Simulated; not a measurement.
MnNi3: isotropic strain −4.70 %

Consider MnNi3 in the Cu3Au type structure (space group Pm-3m, No. 221; a = 3.5036 Å; ferromagnetic; relaxed with 0.1 eV smearing).

Perturbation: an isotropic linear strain of −4.70 %, atoms relaxed at fixed cell.

Method: PBEsol, PAW, 420 eV (no SOC). Settings: 17×17×17 k-points, 0.1 eV Fermi–Dirac smearing.

```csv
quantity,base,changed,shift
volume per atom,10.75 Å³,9.31 Å³,-1.446 Å³
space group,Pm-3m (No. 221),Pm-3m (No. 221),–
energy relative to the base (free energy F),0 meV/atom,+167 meV/atom,+167 meV/atom
pressure,0.0 GPa,42.8 GPa,+42.8 GPa
band gap,zero,zero,–
magnetic state,ferromagnetic,ferromagnetic,–
largest site moment,2.94 μB,2.51 μB,-0.424 μB
```

Final structure:

```
CELL_PARAMETERS angstrom
      3.33895     0.00000     0.00000
      0.00000     3.33895     0.00000
      0.00000     0.00000     3.33895
ATOMIC_POSITIONS crystal
  Mn 0.00000 0.00000 0.00000
  Ni 0.00000 0.50000 0.50000
  Ni 0.50000 0.00000 0.50000
  Ni 0.50000 0.50000 0.00000
```

Cost of the whole job for the changed cell (relaxation, final SCF and bands): about 70 core-seconds (a rough figure).

The magnetic state is the one reached from the starting moments; the real material's order can differ, and small cells can't hold many antiferromagnetic ones. Stability against distortions was not tested.
